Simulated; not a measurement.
A run: SnS2 with a change (biaxial strain −3.86 %, plane normal [001], relaxed out of plane); r2SCAN+rVV10, without spin-orbit coupling.

Input:

Input:
```yaml
crystal:
  lattice:
    - [3.5195627781, 0, 0]
    - [1.7597813891, 3.0480307761, 0]
    - [0, 0, 6.0792748036]
  atoms:
    - { symbol: Sn, position: [0, 0, 0] }
    - { symbol: S, position: [0.3333333333, 0.3333333333, 0.2455505034] }
    - { symbol: S, position: [0.6666666667, 0.6666666667, 0.7544494966] }
basis: { ecutwfc: 500, ecutrho_ratio: 4, xc_grid: 4, fft_grid_basis: typed }
kpoints: { mp_grid: { grid: [10, 10, 6] } }
hamiltonian:
  xc: r2scan
  dispersion: rvv10
  pseudopotentials: { kind: paw }
scf: { occupations: { method: fermi_dirac, width: 0.05 } }
relax: { f_tol: 0.005, max_steps: 50, cell: { stress_tol: 0.01, fix: [a, b, gamma] } }
output: { forces: true, stress: true }
checkpoint: { write: state.ck, write_every: 1000 }
```

Output (explanatory and most iteration lines left out):

```
Relaxation: its limit of steps is 50 (relax.max_steps)
Pseudopotential: Sn, paw, valence charge 14
Pseudopotential: S, paw, valence charge 6
Crystal: 3 atoms, lattice volume = 65.217 Å³
Basis set: ecut = 500 eV, 1631 PW (Γ), exchange–correlation on 108×108×180 points (64 copies of the dense FFT grid, shifted against one another)
Bands: 17, of which v1, the nominal top of the filled ones, is band 13 counted from 1 (12 counted from 0)
Symmetry: 12 space group operations
Space group: P-3m1 (ITA 164), of the structure as read, at distance tolerance 4.0e-5 Å
k-points: 72 of 600
Functional: x = r2scan, c = r2scan + rvv10(b = 11.95, C = 0.0093); τ floored in thin density (d = 2e-4 eV/Å³)
SCF iter   1: F=—  HF=-7848.564547 eV  |F-HF|=—  |Δ(HF+E_count)|=         —  Δρ=6.18e-3  dr2=1.72e-2  dr2_τ=2.19e-2  ethr=1.77e-3  ⟨swp⟩=6.2  Hψ=7256  notcnv=0
SCF iter   2: F=—  HF=-7848.600232 eV  |F-HF|=—  |Δ(HF+E_count)|=   3.57e-2  Δρ=3.44e-3  dr2=5.52e-3  dr2_τ=8.12e-5  ethr=6.61e-5  ⟨swp⟩=2.1  Hψ=2680  notcnv=0
SCF 1 converged in 6 iterations: F = -7848.599405 eV  dr2 = 6.52e-8
relax step   1: F+E_penalty+E_count = -7848.59940529 eV  Δ(F+E_penalty+E_count) = +0.000e0 eV  max|allowed force component| = 2.687e-1 eV/Å  Δτ_max = 0.0000 Å  P = +6.245 GPa  Ω = 65.217 Å³  fix = [a, b, gamma]  reactions: a +8.323, b +8.323 GPa  (6 SCF iters, dr2 threshold 1.00e-7 eV, accepted)
[... steps on the carried basis left out ...]
relax step   5: F+E_penalty+E_count = -7848.60501573 eV  Δ(F+E_penalty+E_count) = +8.047e-7 eV  max|allowed force component| = 2.814e-4 eV/Å  Δτ_max = 0.0011 Å  P = +4.939 GPa  Ω = 65.779 Å³  energy of the carried Pulay correction = -6.030e-5 eV  fix = [a, b, gamma]  reactions: a +7.409, b +7.409 GPa  (5 SCF iters, dr2 threshold 7.66e-10 eV, accepted)
Crystal: 3 atoms, lattice volume = 65.779 Å³
SCF iter   1: F=—  HF=-7848.605074 eV  |F-HF|=—  |Δ(HF+E_count)|=         —  Δρ=6.25e-6  dr2=2.25e-9  dr2_τ=1.03e-8  ethr=5.00e-7  ⟨swp⟩=3.1  Hψ=10534  notcnv=0
SCF iter   2: F=—  HF=-7848.605074 eV  |F-HF|=—  |Δ(HF+E_count)|=   5.19e-7  Δρ=3.22e-6  dr2=6.77e-10  dr2_τ=1.13e-9  ethr=8.66e-12  ⟨swp⟩=3.5  Hψ=3098  notcnv=0
SCF 6 converged in 5 iterations: F = -7848.605074 eV  dr2 = 4.00e-13
SCF converged after 5 iterations
Free energy (F): -7848.605074 eV
Internal energy: -7848.605074 eV  (E = F + TS)
E sigma→0 (E₀):  -7848.605074 eV
Fermi energy:    7.604391 eV
--- Forces (eV/Å), atoms counted from 1 ---
  atom   1  Sn     0.00000000    -0.00000000     0.00000000
  atom   2  S     -0.00000000     0.00000000    -0.00030883
  atom   3  S      0.00000000    -0.00000000     0.00030883
--- Stress (GPa, compression-positive) ---
        7.408993      -0.000000      -0.000000
       -0.000000       7.408993      -0.000000
       -0.000000      -0.000000       0.000431
  P = ⅓ Tr σ = 4.9395 GPa (49.395 kbar)
--- Relaxed structure (5 steps of the walk, 4 accepted, 1 SCFs on fresh bases) ---
  cell:  # Å, volume = 65.7786 Å³
    - [3.519562778129599, -2.886740124365978e-11, -5.609369355550023e-19]
    - [1.7597813890897995, 3.048030776059933, 5.609369355550392e-19]
    - [-9.688958525956175e-19, 1.678176843970236e-18, 6.131637031608528]
  atoms:
    - { symbol: Sn, position: [-1.2763204993835022e-34, 1.63559697206696e-34, 0.0] }
    - { symbol: S, position: [0.3333333333333333, 0.3333333333333333, 0.24678981517322193] }
    - { symbol: S, position: [0.6666666666666666, 0.6666666666666666, 0.7532101848267783] }
```

Stability against distortions was not tested. The cell was made from SnS2 in the CdI2 type structure (space group P-3m1, No. 164; layered, stacked along the Cartesian z axis) by this change: biaxial strain −3.86 %, plane normal [001], relaxed out of plane.
